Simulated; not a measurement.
Migration barriers of dopant-vacancy pairs in metallic hosts: PBE bands (plane waves to 420 eV, PAW, climbing-image NEB) beside r2SCAN single points (500 eV) at the PBE geometries. Forward barriers of single hops from the lowest site run, static nuclei, no finite-size correction. The rows are a random draw from the bands that converged and passed our checks of state and shape. Saddle orders were checked for a part of the study's bands only and are not shown. Vacancies start on their lattice site; split forms were not set up. Spin-orbit coupling is left out.

```tsv
Defect	Route	Hop (Å), direction in the unit cell	End over start, densest mesh run (eV)	Cell and PBE mesh	r2SCAN k-points	PBE (eV)	r2SCAN (eV)
Mo-vacancy pair (Mo on W, W vacant) in bcc W, charge 0	Mo changes places with the vacancy (Mo-vacancy distance between ideal sites 2.76 Å throughout)	2.70 along (0.49, 0.49, 0.48)	0.00	36 sites, 2×2×3 shifted	same mesh	1.34	(withheld)
Ru-vacancy pair (Ru on W, W vacant) in bcc W, charge 0	a nearby W jumps into the vacancy (Ru-vacancy distance between ideal sites 2.76 → 3.18 Å)	2.69 along (0.49, 0.49, -0.48)	0.13	36 sites, 2×2×3 shifted	same mesh	1.41	1.57
Al-vacancy pair (Al on Ru, Ru vacant) in hcp Ru, charge 0	Al changes places with the vacancy (Al-vacancy distance between ideal sites 2.66 Å throughout)	2.51 along (-0.64, -0.32, 0.47)	0.00	36 sites, 2×2×2 shifted along c	same mesh	0.76	0.75
Ti-vacancy pair (Ti on Mo, Mo vacant) in bcc Mo, charge 0	a nearby Mo jumps into the vacancy (Ti-vacancy distance between ideal sites 2.74 → 3.16 Å)	2.72 along (0.50, 0.50, -0.49)	0.36	36 sites, 2×2×3 shifted	same mesh	1.54	(withheld)
Cu-vacancy pair (Cu on Al, Al vacant) in fcc Al, charge 0	a nearby Al jumps into the vacancy (Cu-vacancy distance between ideal sites 2.86 → 4.95 Å)	2.80 along (0.49, -0.49, -0.01)	0.00	32 sites, 4×4×4 shifted	same mesh	0.61	0.72
Sc-vacancy pair (Sc on Al, Al vacant) in fcc Al, charge 0	a nearby Al jumps into the vacancy (Sc-vacancy distance between ideal sites 4.04 → 4.95 Å)	2.84 along (0.50, 0.00, -0.50)	0.14	32 sites, 4×4×4 shifted	same mesh	0.74	0.89
Zn-vacancy pair (Zn on Al, Al vacant) in fcc Al, charge 0	Zn changes places with the vacancy (Zn-vacancy distance between ideal sites 2.86 Å throughout)	2.71 along (0.00, 0.47, 0.47)	0.00	32 sites, 4×4×4 shifted	same mesh	0.33	0.38
Ti-vacancy pair (Ti on W, W vacant) in bcc W, charge 0	a nearby W jumps into the vacancy (Ti-vacancy distance between ideal sites 2.76 → 5.51 Å)	2.69 along (-0.49, -0.49, -0.49)	0.22	36 sites, 2×2×3 shifted	same mesh	1.67	1.82
```

**Question.** Fill in the missing entries.

**Answer.** 
- Mo-vacancy pair (Mo on W, W vacant) in bcc W, charge 0, r2SCAN (eV): 1.48
- Ti-vacancy pair (Ti on Mo, Mo vacant) in bcc Mo, charge 0, r2SCAN (eV): 1.66
